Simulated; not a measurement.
O on the 1x1 (100) surface of rock-salt ZrC (cut with top plane C + Zr), one in a 1x1 cell, energies for each (11.1 Å²). Energies are against ½ O2(g), without zero-point or thermal terms; each row is named by its start.

Host crystal: rock-salt ZrC, a metal or without a clear band gap (PBE).

All values below come from PBE (plane waves to 420 eV, PAW).

Set-up: 9 atoms, 7.0 Å thick at the start under the adsorbate (thin: gaps and levels are the slab's own); mesh 8x8x1; 0.1 eV smearing; dipole correction on; 4 atoms held, the rest relaxed; each run with such symmetry as its start has; spin where the adsorbate may keep a moment, no spin-orbit, no U, no dispersion correction.

A negative adsorption energy means that the adsorbate is more stable on the surface than in its reference. Starts that drift may end in the same place. Heights count from the host atoms within 0.3 Å of the top one.

```tsv
starting site	E_ads (eV)	height (Å)	nearest host atom (Å)	bonded to	Δ work function (eV)	lateral drift (Å)	moment (μB)
top C (the adsorbate paired with a surface C atom)	-2.40	1.31	C 1.37	C + 4 Zr	1.02	0.0	0.0
top Zr	0.57	1.82	Zr 1.82	Zr	5.57	0.0	1.1
hollow C-C-Zr-Zr	-0.89	1.24	Zr 2.08	2 Zr	2.62	0.0	–
bridge C-Zr (span 2.4 Å) (the adsorbate paired with a surface C atom)	-2.73	1.23	C 1.39	C + 3 Zr	0.52	0.7	–
```
